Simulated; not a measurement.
A calculation on tetragonal perovskite PbTiO3 returned lattice constant a 3.862 Å, lattice parameter c 5.040 Å, equilibrium volume per atom 15.03 Å³/atom, bulk modulus 46.5 GPa.

For reference: lattice constant a 3.88 Å (measured, 0 K, extrapolated to 0 K; as tabulated in Zhang et al. (2017), arXiv:1702.04817); lattice parameter c 4.155 Å (measured, 0 K, extrapolated to 0 K; as tabulated in Zhang et al. (2017), arXiv:1702.04817).

**Question.** Which level of theory produced these numbers?
A. r²SCAN+rVV10
B. LDA
C. r²SCAN+SOC
D. BLYP

**Answer.** D, BLYP

The others give: r²SCAN+rVV10 3.875 Å, 4.212 Å, 12.65 Å³/atom, 57.9 GPa; LDA 3.855 Å, 4.055 Å, 12.05 Å³/atom, 88.8 GPa; r²SCAN+SOC 3.840 Å, 4.505 Å, 13.29 Å³/atom, 43.5 GPa.

Unless a cell is named, each level is at its own relaxed cell (BLYP 15.03, LDA 12.05, r²SCAN+SOC 13.29, r²SCAN+rVV10 12.65 Å³/atom).

Caveats: the BLYP cell is over a tenth larger than the measured one. This is the level's own overestimate of the tetragonal distortion: c is far too long, while a is close to the measured value. The program's density-functional and Hartree–Fock values are scalar-relativistic unless marked +SOC, with PAW data made under PBE.
